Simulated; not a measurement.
Functionals compared on the (0001) surface of hcp Co, ferromagnetic in its 1x1 cell, outermost plane spacing 2.02 Å in the ideal cut, in the program (plane waves, PAW). The structure was relaxed with PBE; the other rows are single points on it, each with its references at the same level. Cutoff 420 eV.

Model: 6-atom slab, 10.1 Å thick at the start (thin: gaps and levels are the slab's own), 17x17x1 mesh, Fermi-Dirac 0.1 eV, dipole correction, all atoms relaxed; held to the start's symmetry, so lower structures may exist; spin-polarised, no spin-orbit, no U. These notes are the PBE run's.

| functional | surface energy (J/m²) | work function of the top face (eV) | magnetic moment of the cell (μB) | rough cost of the single point |
|---|---|---|---|---|
| PBE | 2.14 | 4.97 | 9.98 | – |
| LDA | 2.74 | 5.32 | 9.77 | roughly 2.5 core-minutes |
| PBEsol | 2.53 | 5.09 | 9.96 | around 90 core-seconds (rough) |
| RPBE | (withheld) | (withheld) | 10.03 | very roughly 80 core-seconds |

### Question
Some entries are withheld; supply them.

### Answer

- RPBE, surface energy (J/m²): 1.88
- RPBE, work function of the top face (eV): 4.80

The program is a code for electronic structure.
